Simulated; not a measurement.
Start from InN in the zinc blende structure (space group F-43m, No. 216; a = 5.049 Å). Axes: x, y, z lie along the cube axes.

(Cell as relaxed with PBE.)

Levels (PAW): PBE (420 eV, scalar-relativistic without spin-orbit coupling); r2SCAN (500 eV, no spin-orbit coupling).

Each level relaxes its own structure.

| base | PBE | r2SCAN |
|---|---|---|
| volume per atom | 16.09 Å³ | 15.62 Å³ |
| lattice parameter a | 9.541 bohr | 9.447 bohr |
| band gap | zero | zero |

It is then changed as follows: tensor shear ε_xz = +2.90 % (engineering shear γ = 0.0580), atoms relaxed at fixed cell.

| quantity | PBE | r2SCAN |
|---|---|---|
| energy relative to the base (free energy F) | +13 meV/atom | +14 meV/atom |
| pressure (mean of the normal stresses, compression positive) | 0.0 GPa | 0.0 GPa |
| largest internal atomic displacement | 0.026 Å | 0.028 Å |
| shortest interatomic distance | 4.112 bohr | 4.075 bohr |

PBE's energy relative to the base lies 0.7 meV/atom below r2SCAN's; PBE's shortest interatomic distance lies 0.037 bohr above r2SCAN's (0.9 %); the two agree on the pressure. Neither level is exact; r2SCAN is the comparison here, not a measurement.

The cells carry an imposed strain or load. Stability against distortions was not tested. The final runs are not spin-polarised. Gaps under 0.05 eV, about the width of the smearing, are given as zero. This is not the structure that InN has at room temperature and ambient pressure. The zero or small gap of InN can change with the level of theory.
